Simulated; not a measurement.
ZnO under load (space group P6_3mc), PBE with spin-orbit coupling, rigid bands. Condition of this run: hydrostatic pressure of -2.2 GPa (compression positive) (the target of the relaxation). Band gap 0.77 eV, N_c = 1.55e18 cm⁻³ and N_v = 8.00e19 cm⁻³ at 300 K, conductivity masses along z (a = (3.25, 0.00, 0.00) Å; b = (-1.62, 2.81, 0.00) Å; c = (0.00, 0.00, 5.24) Å) of 0.163 mₑ (electrons) and 2.83 mₑ (holes). Take k_BT = 0.02585 eV.

**Question.** What thermal injection velocity √(2k_BT/πm) limits a ballistic channel along the direction named?

**Answer.** 1.33e7 cm/s for electrons and 3.20e6 cm/s for holes, a ratio of √(m_h/m_e) = 4.17, for dilute carriers.

**Question.** A film of it is 5 nm thick, with its normal along the direction named. Estimate the confinement energies in an infinite well.

**Answer.** ħ²π²/(2m t²) = 0.376 eV·nm²/(m/mₑ × t²) gives 92.3 meV for electrons and 5.31 meV for holes, so the gap would widen to about 0.87 eV. Finite barriers and nonparabolic bands lower this, and with several valleys or bands the heaviest mass along the normal sets the lowest level, not this average.

**Question.** Find the intrinsic carrier density and the intrinsic Fermi level.

**Answer.** n_i = √(N_c N_v) exp(−E_g/2k_BT) = 1.11e19 × exp(−14.89) = 3.8e12 cm⁻³. The level lies (k_BT/2) ln(N_v/N_c) = 51 meV from mid-gap (positive towards the conduction band). Each 0.1 eV added to the gap lowers n_i by a factor of 6.9.

Rigid bands with the computed gap, which PBE puts far too low for ZnO, so the real intrinsic density is lower by many orders of magnitude; masses take one relaxation time for all states. Geometry: cell and atoms relaxed with PBEsol.
